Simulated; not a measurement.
Zr: element substitutions

Consider Zr in the hcp (Mg type) structure (space group P6_3/mmc, No. 194; a = 3.184 Å, c = 5.117 Å).

Each row replaces one element on all its sites; cell and atoms are relaxed.

All numbers come from PBEsol/PAW, no SOC.

| variant | c/a ratio | shortest interatomic distance |
|---|---|---|
| base | 1.607 | 3.150 Å |
| Zr → Mn | 1.617 | 2.436 Å |
| Zr → Nb | 1.832 | 2.833 Å |
| Zr → Y | 1.552 | 3.482 Å |
| Zr → Sr | 1.643 | 4.190 Å |

Swap products start from the parent's structure and symmetry; they can be hypothetical, and stability was not tested. Mn was started with parallel moments, which were lost, so its row is for non-magnetic hcp Mn. Zr, Nb, Y and Sr were run without spin polarisation.
